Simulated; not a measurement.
NH2 on the 1x1 (0001) surface of corundum (cut with top plane Al), one in a 1x1 cell, started at the site 'top Al'

Host crystal: corundum, with a band gap (PBE, scalar-relativistic without spin-orbit coupling).

Calculation: PBE (plane waves to 420 eV, PAW).

Model: 23-atom slab, 6.7 Å thick at the start under the adsorbate (thin: gaps and levels are the slab's own), 6x6x1 mesh, Fermi-Dirac 0.01 eV, dipole correction, 9 atoms held, the rest relaxed; no symmetry held; spin-polarised, ending with about 1.0 μB a cell; orders that need a larger cell were not tried, no spin-orbit, no U, no dispersion correction. The slab shows no gap over 0.04 eV on its mesh. At the end it is bonded to Al. In PBE this state lies 0.03 eV over the lowest of the starts that converged ('hollow Al-O-O-O over O at depth 2.3 Å').

```json
{
 "adsorption energy against NH3(g) − ½ H2(g)": "1.13 eV",
 "work_function_of_the_top_face": "4.55 eV",
 "change_of_the_step_from_the_bottom_to_the_top_vacuum_level_against_the_clean_slab": "-1.79 eV",
 "energy_released_by_relaxation": "0.70 eV",
 "height of the binding atom over the mean of the host atoms within 0.3 Å of the top one": "1.865 Å",
 "nearest_host_atoms_of_the_binding_atom": "Al at 1.87 Å, O at 2.94 Å, O at 2.95 Å",
 "largest_move_of_a_host_atom": "0.47 Å",
 "caution": "the clean host was not checked against rearrangement in a larger or rattled cell",
 "cost": "very roughly 20 core-minutes"
}
```

A negative adsorption energy means that the adsorbate is more stable on the surface than in its reference.
